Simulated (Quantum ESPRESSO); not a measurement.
Output of a Quantum ESPRESSO run (abridged):

```
     Message from routine setup:
     using ibrav=0 with symmetry is DISCOURAGED, use correct ibrav instead
     G-vector sticks info
     --------------------
     sticks:   dense  smooth     PW     G-vecs:    dense   smooth      PW
     Sum        1487    1487    435                37287    37287    5913

     bravais-lattice index     =            0
     lattice parameter (alat)  =       8.9248  a.u.
     unit-cell volume          =     471.1754 (a.u.)^3
     number of atoms/cell      =            2
     number of atomic types    =            1
     number of electrons       =        30.00
     number of Kohn-Sham states=           19
     kinetic-energy cutoff     =      70.0000  Ry
     charge density cutoff     =     280.0000  Ry
     scf convergence threshold =      1.0E-09
     mixing beta               =       0.7000
     number of iterations used =            8  plain     mixing
     Exchange-correlation= PBESOL
                           (   1   4  10   8   0   0   0)

     crystal axes: (cart. coord. in units of alat)
               a(1) = (   0.877653  -0.479296  -0.000000 )
               a(2) = (   0.877653   0.479296  -0.000000 )
               a(3) = (   0.615904   0.000000   0.787821 )

     reciprocal axes: (cart. coord. in units 2 pi/alat)
               b(1) = (  0.569701 -1.043196 -0.445382 )
               b(2) = (  0.569701  1.043196 -0.445382 )
               b(3) = (  0.000000  0.000000  1.269324 )

     ./Bi.upf
     Pseudo is Norm-conserving + core correction, Zval = 15.0
     Using radial grid of 1474 points,  8 beta functions with:

     atomic species   valence    mass     pseudopotential
     Bi               15.00   208.98040     Bi( 1.00)

      2 Sym. Ops. (no inversion) found

   Cartesian axes

     site n.     atom                  positions (alat units)
         1        Bi     tau(   1) = (   0.5649102   0.0000000   0.1876881  )
         2        Bi     tau(   2) = (   1.8163475   0.0000000   0.6034708  )

     number of k points=    39  Gaussian smearing, width (Ry)=  0.0073
                       cart. coord. in units 2pi/alat
        k(    1) = (   0.0000000   0.0000000   0.0000000), wk =   0.0160000
        k(    2) = (   0.0000000   0.0000000   0.2538648), wk =   0.0320000
        k(    3) = (   0.0000000   0.0000000   0.5077296), wk =   0.0320000
   [... 36 lines left out ...]

     Dense  grid:    37287 G-vectors     FFT dimensions: (  48,  48,  48)

     Initial potential from superposition of free atoms

     starting charge      29.9985, renormalised to      30.0000

     Self-consistent Calculation

     iteration #  1     ecut=    70.00 Ry     beta= 0.70
     Davidson diagonalization with overlap
     ethr =  1.00E-02,  avg # of iterations =  4.4

     Threshold (ethr) on eigenvalues was too large:
     Diagonalizing with lowered threshold

     Davidson diagonalization with overlap
     ethr =  1.86E-05,  avg # of iterations =  6.1

     total energy              =    -326.72423286 Ry
     estimated scf accuracy    <       0.00564906 Ry

     iteration #  2     ecut=    70.00 Ry     beta= 0.70
     Davidson diagonalization with overlap
     ethr =  1.88E-05,  avg # of iterations =  1.3

     total energy              =    -326.72473029 Ry
     estimated scf accuracy    <       0.00032914 Ry

     iteration #  3     ecut=    70.00 Ry     beta= 0.70
     Davidson diagonalization with overlap
     ethr =  1.10E-06,  avg # of iterations =  2.4

     total energy              =    -326.72477245 Ry
     estimated scf accuracy    <       0.00001658 Ry

   [... 2 blocks of this kind left out ...]

     iteration #  6     ecut=    70.00 Ry     beta= 0.70
     Davidson diagonalization with overlap
     ethr =  4.94E-10,  avg # of iterations =  2.1

     total energy              =    -326.72477681 Ry
     estimated scf accuracy    <          2.6E-09 Ry

     iteration #  7     ecut=    70.00 Ry     beta= 0.70
     Davidson diagonalization with overlap
     ethr =  8.53E-12,  avg # of iterations =  3.8

     End of self-consistent calculation

          k = 0.0000 0.0000 0.0000 (  4669 PWs)   bands (ev):

   -13.0789 -13.0789 -12.9256 -12.9256 -12.9194 -12.7447 -12.7329 -12.7329
   -12.6090 -12.6090  -3.3105   2.3294   8.2545   8.6299   8.6299  12.4882
    12.8148  12.8148  15.2883

          k = 0.0000 0.0000 0.2539 (  4651 PWs)   bands (ev):

   -13.0483 -13.0414 -12.9137 -12.9046 -12.8990 -12.7630 -12.7508 -12.7449
   -12.6502 -12.6412  -2.9351   1.5201   8.3981   8.6369   8.6875  11.3640
    11.8435  11.9607  14.8390

   [... 37 blocks of this kind left out ...]

     the Fermi energy is     9.7985 ev

!    total energy              =    -326.72477681 Ry
     estimated scf accuracy    <          9.3E-10 Ry
     smearing contrib. (-TS)   =      -0.00007301 Ry
     internal energy E=F+TS    =    -326.72470381 Ry

     The total energy is F=E-TS. E is the sum of the following terms:
     one-electron contribution =    -106.00424486 Ry
     hartree contribution      =      70.06928667 Ry
     xc contribution           =     -84.87796932 Ry
     ewald contribution        =    -205.91177630 Ry

     convergence has been achieved in   7 iterations

     Forces acting on atoms (cartesian axes, Ry/au):

     atom    1 type  1   force =    -0.00629767    0.00000000   -0.00209226
     atom    2 type  1   force =     0.00629767    0.00000000    0.00209226

     Total force =     0.009385     Total SCF correction =     0.000236

          total   stress  (Ry/bohr**3)                   (kbar)     P=       -8.19
  -0.00009096   0.00000000  -0.00001860          -13.38        0.00       -2.74
  -0.00000000  -0.00003497   0.00000000           -0.00       -5.14        0.00
  -0.00001860   0.00000000  -0.00004115           -2.74        0.00       -6.05

   JOB DONE.
```

### Question
What input produced this log?

### Answer
Other spellings and defaults could give the same log, and not every line can be read from it. The input that was run (DFT, PBEsol, plane waves, PseudoDojo standard norm-conserving (PBESOL) pseudopotentials):

```fortran
&CONTROL
   calculation = 'scf'
   prefix = 'scf'
   outdir = './work'
   pseudo_dir = './'
   tprnfor = .true.
   tstress = .true.
/
&SYSTEM
   ibrav = 0
   nat = 2
   ntyp = 1
   ecutwfc = 70
   occupations = 'smearing'
   smearing = 'gaussian'
   degauss = 0.0073499
/
&ELECTRONS
   conv_thr = 1.0d-9
   mixing_beta = 0.7
/
ATOMIC_SPECIES
Bi   208.9804  Bi.upf
ATOMIC_POSITIONS {angstrom}
Bi    2.667963778    0.000000000    0.886415233
Bi    8.578265568    0.000000000    2.850078151
K_POINTS {automatic}
5 5 5  0 0 0
CELL_PARAMETERS {bohr}
   7.832896170    -4.277630992    -0.000000334
   7.832896170     4.277630992    -0.000000334
   5.496835005     0.000000000     7.031158812
```

The starting cell has typed, rounded lattice constants, without a prior relaxation at this level. Its lattice was rescaled by up to half a per cent. One atom was moved a little off its site on purpose.
